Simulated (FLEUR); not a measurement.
Input and output of a self-consistent single point for Rh (Fm-3m, 1 atom in the cell) (FLEUR).

Method of the run: FLEUR with LDA (Perdew-Zunger), all-electron FLAPW (FLEUR), scalar-relativistic valence.

```
CELL_PARAMETERS angstrom
      0.00000     1.88396     1.88396
      1.88396     0.00000     1.88396
      1.88396     1.88396     0.00000
ATOMIC_POSITIONS crystal
  Rh 0.00000 0.00000 0.00000
```

Reference input (self-consistent single point, DFT, PBE, all-electron FLAPW (FLEUR), scalar-relativistic valence): Kmax = 4.3 1/bohr; GmaxXC = 17.2 1/bohr; xcFunctional = pbe; jspins = 1; l_soc = F; mode = gauss; fermiSmearingEnergy = 0.00367493 Htr; mesh (inpgen div1-3) = 15 15 15; inpgen gamma flag = false; Gmax = 17.2 1/bohr; numbands = 0; maxIterBroyd = 15. This run's input differs from it in these lines:

```diff
@@ -13,2 +13,3 @@
 &comp jspins=1 /
+&exco xctyp='pz' /
 &kpt div1=15 div2=15 div3=15 /
@@ -25,3 +26,3 @@
       <coreElectrons ctail="T" frcor="F" kcrel="0" coretail_lmax="0"/>
-      <xcFunctional name="pbe" relativisticCorrections="F"/>
+      <xcFunctional name="pz" relativisticCorrections="F"/>
       <magnetism jspins="1"/>
```

Output, abridged:

```
 Iteration:     1   Distance:      19.56886155 me/bohr^3
 Iteration:     2   Distance:      17.17836342 me/bohr^3
 Iteration:     3   Distance:       5.84990571 me/bohr^3
 Iteration:     4   Distance:       4.24664839 me/bohr^3
 Iteration:     5   Distance:       1.71151854 me/bohr^3
   [... 5 lines left out ...]
 Iteration:    11   Distance:       0.00056863 me/bohr^3
 Iteration:    12   Distance:       0.00004761 me/bohr^3
 Iteration:    13   Distance:       0.00002299 me/bohr^3
 Iteration:    14   Distance:       0.00000164 me/bohr^3
 Run finished successfully
 Stop message:
   Structural relaxation: Done

[file out, last iteration]
             iter=     15
[...]
          total density-effective poten   -7.8261891748E+03
          total charge density-energy d   -1.3435327334E+02
 Updated energy parameters for spin:           1
[...]
 fermi energy and band-weighting factors:

[...]
FERMIE:
          first approx. to ef    (T=0)  :   0.564369 htr   (energy of the highest occ. eigenvalue)
          number of occ. states  (T=0)  :        912
          first approx. to seigv (T=0)  :  -2.923066 htr
          sum of weights of occ. states :   7.503704
          sum of semicore charge        :   0.000000 e
          fermi energy=   0.56436 har   work function= -15.35694 ev
          number of valence electrons=  15.00001
     band-weighting factor for spin=    1
   [... lines left out ...]
          total moment                 =     0.00000
 Direct bandgap for spin            1 :    8.9782892959622274E-003  Htr
   [... lines left out ...]
 ---->    (input%tkb*entropy) TS=              0.0000000000 htr
 ---->    free energy=                     -4780.7054768552 htr
      extrapolation for T->0
 ---->    total electron energy=           -4780.7054768552 htr
 ***** TOTAL FORCES ON ATOMS *****
 TOTAL FORCE FOR ATOM TYPE=  1  X=  0.000   Y=  0.000   Z=  0.000
                       FX_TOT= 0.000000 FY_TOT= 0.000000 FZ_TOT= 0.000000
 Structural relaxation: Done
```

The run converged in 14 iterations. FLEUR gives forces in its relaxation mode, with a further iteration, so its stop message speaks of a relaxation. 

The starting cell comes from a database of computed structures (which also holds hypothetical and non-ambient phases and stackings), without a prior relaxation at this level. Its lattice was rescaled by a random factor within 2.5 % of one. Spin polarisation is off. Values depend on the basis (sphere radii, cutoffs, local orbitals), which need not be converged. The log's line on a gap gives a spacing of levels on this mesh, which the program prints for metals too. Its "work function" is only the Fermi energy with the sign turned, since a bulk cell has no vacuum level. With mode = gauss the program prints TS = 0, so the "free energy" is the internal energy.
